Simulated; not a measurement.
A structure of Os 3C with intrinsic stacking, 8 layers (in a parent form that need not be the stable one) off equilibrium:

```xyz
8
Lattice="2.7271 0.0000 0.0000 -1.3635 2.3617 0.0000 0.0000 0.0000 17.8133" Properties=species:S:1:pos:R:3 pbc="T T T"
Os     0.0000     0.0000     0.0000
Os     0.0000     1.5745     2.2267
Os     0.0000     3.1490     4.4533
Os     0.0000     0.0000     6.6800
Os     0.0000     1.5745     8.9066
Os     0.0000     3.1490    11.1333
Os     0.0000     0.0000    13.3599
Os     0.0000     1.5745    15.5866
```

The numbers are results of PBE (plane waves to 420 eV, PAW), not measurements. Spin–orbit coupling is left out. Its k-point mesh 27×27×6, Fermi–Dirac width 0.1 eV.

### Question
What forces act on the atoms (eV/Å, in the order given), and what is the pressure?

### Answer
```csv
atom,Fx,Fy,Fz
Os1,0.000,0.000,-0.534
Os2,0.000,0.000,-0.432
Os3,0.000,0.000,0.133
Os4,0.000,0.000,-0.021
Os5,0.000,0.000,0.021
Os6,0.000,0.000,-0.133
Os7,0.000,0.000,0.432
Os8,0.000,0.000,0.534
```

Pressure: -0.35 GPa.
